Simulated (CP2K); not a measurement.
# A series of runs on InN (P1, 2 atoms in the cell)

```xyz
2
Lattice="3.5393 0.0000 0.0000 1.7697 3.0652 0.0000 1.7697 1.0217 2.8899" Properties=species:S:1:pos:R:3 pbc="T T T"
In    -0.0024     0.0020     0.0047
N      1.7720     1.0197     0.7178
```

Base run A: LDA (Pade form), GPW, DZVP-MOLOPT-SR-GTH basis, GTH-PADE potentials (GTH_POTENTIALS) run with CP2K, self-consistent single point.

Its settings: CUTOFF = 500 Ry; REL_CUTOFF = 40 Ry; SMEAR/METHOD = FERMI_DIRAC; ELECTRONIC_TEMPERATURE = 1160.45 K; KPOINTS/SCHEME = MONKHORST-PACK 8 8 8; GAMMA_CENTERED = T; XC_FUNCTIONAL = PADE; In/BASIS_SET = DZVP-MOLOPT-SR-GTH; In/POTENTIAL = GTH-PADE-q13; N/BASIS_SET = DZVP-MOLOPT-SR-GTH; N/POTENTIAL = GTH-PADE-q5; METHOD = GPW; EPS_DEFAULT = 1e-10; NGRIDS = 5; SCF_GUESS = ATOMIC; EPS_SCF = 1e-07; MAX_SCF = 100; ADDED_MOS = 4; MIXING/METHOD = BROYDEN_MIXING; MIXING/ALPHA = 0.3.

The starting cell comes from a database of computed structures (which also holds hypothetical and non-ambient phases and stackings), without a prior relaxation at this level. Its atoms were displaced at random from the sites of space group no. 216. Values carry the incompleteness of an atom-centred basis. In the base run, with a pressure of about -3 GPa the cell is away from its equilibrium volume at this level. The run gives no clean gap (levels at the Fermi energy touch, overlap or are partly filled at this smearing), which alone does not show that the compound is a metal.

ΔF is the free energy per atom less that of run A. 

| run | MIXING/BETA | ΔF (meV/atom) | pressure (GPa) | largest force (eV/Å) | iterations |
|---|---|---|---|---|---|
| A | default | 0.00 | -3.39 | 0.108 | 11 |
| B | 0.1 1/bohr | 0.00 | -3.39 | 0.108 | 11 |
| C | 0.3 1/bohr | 0.00 | -3.39 | 0.108 | 11 |
| D | 0.5 1/bohr | 0.00 | -3.39 | 0.108 | 11 |
| E | 1 1/bohr | 0.00 | -3.39 | 0.108 | 15 |
| F | 1.5 1/bohr | 0.00 | -3.39 | 0.108 | 17 |
| G | 3 1/bohr | 0.00 | -3.39 | 0.108 | 28 |

Runs B, C, D, E, F, G reached the same state as A (within 1 meV/atom). The fewest iterations to that state were 11 (A, B, C, D); the most were 28.
